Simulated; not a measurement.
Start of a relaxation of Sc-slab on HfS2 (a run towards one local minimum of the spacing) (HfS2 octahedral (1T); layers strained to one cell):

```xyz
25
Lattice="6.2661 0.0000 0.0000 -3.1330 5.4266 0.0000 0.0000 0.0000 31.4500" Properties=species:S:1:pos:R:3 pbc="T T T"
S     -1.0443     5.4266     9.0000
S      2.0887     3.6177     9.0000
S     -1.0443     1.8089     9.0000
Hf     0.0000     0.0000    10.4500
Hf     0.0000     3.6177    10.4500
Hf     3.1330     1.8089    10.4500
S      1.0443     1.8089    11.9000
S      1.0443     5.4266    11.9000
S     -2.0887     3.6177    11.9000
Sc     0.0000     1.8089    14.8000
Sc    -1.5665     4.5222    14.8000
Sc     3.1330     1.8089    14.8000
Sc     1.5665     4.5222    14.8000
Sc     1.5665     0.9044    17.3500
Sc     0.0000     3.6177    17.3500
Sc     4.6996     0.9044    17.3500
Sc     3.1330     3.6177    17.3500
Sc     0.0000     1.8089    19.9000
Sc    -1.5665     4.5222    19.9000
Sc     3.1330     1.8089    19.9000
Sc     1.5665     4.5222    19.9000
Sc     1.5665     0.9044    22.4500
Sc     0.0000     3.6177    22.4500
Sc     4.6996     0.9044    22.4500
Sc     3.1330     3.6177    22.4500
```

Computed with PBE+D3(BJ) (plane waves to 420 eV, PAW). No spin–orbit coupling. Its k-point mesh 6×6×1, Fermi–Dirac width 0.05 eV. A dipole correction is on.

Held fixed: the whole cell; x and y of atoms 18, 19, 20, 21, 22, 23, 24, 25 are held; free forces relaxed under 0.012 eV/Å.

Task: What does it relax into, and how much energy is released?

Result: The energy falls by 2.076 eV, and the end has space group P3, which the start had and the run cannot lower; the largest move of an atom within the cell is 0.583 Å (Hf4).

```xyz
25
Lattice="6.2661 0.0000 0.0000 -3.1330 5.4266 0.0000 0.0000 0.0000 31.4500" Properties=species:S:1:pos:R:3 pbc="T T T"
S     -1.0949     5.3576     9.4779
S      2.0542     3.6961     9.4779
S     -0.9593     1.7996     9.4779
Hf     0.0000     0.0000    11.0326
Hf     0.0000     3.6177    10.9863
Hf     3.1330     1.8089    10.7173
S      1.2325     1.8203    12.4316
S      0.9404     5.5838    12.4316
S     -2.1729     3.4491    12.4316
Sc    -0.0818     1.7963    14.5018
Sc    -1.5365     4.5993    14.5018
Sc     3.1330     1.8089    14.3418
Sc     1.6183     4.4576    14.5018
Sc     1.5594     0.9334    17.0124
Sc     0.0000     3.6177    17.0456
Sc     4.6780     0.8838    17.0124
Sc     3.1617     3.6094    17.0124
Sc     0.0000     1.8089    19.6585
Sc    -1.5665     4.5222    19.6585
Sc     3.1330     1.8089    19.6543
Sc     1.5665     4.5222    19.6585
Sc     1.5665     0.9044    22.2581
Sc     0.0000     3.6177    22.2511
Sc     4.6996     0.9044    22.2581
Sc     3.1330     3.6177    22.2581
```
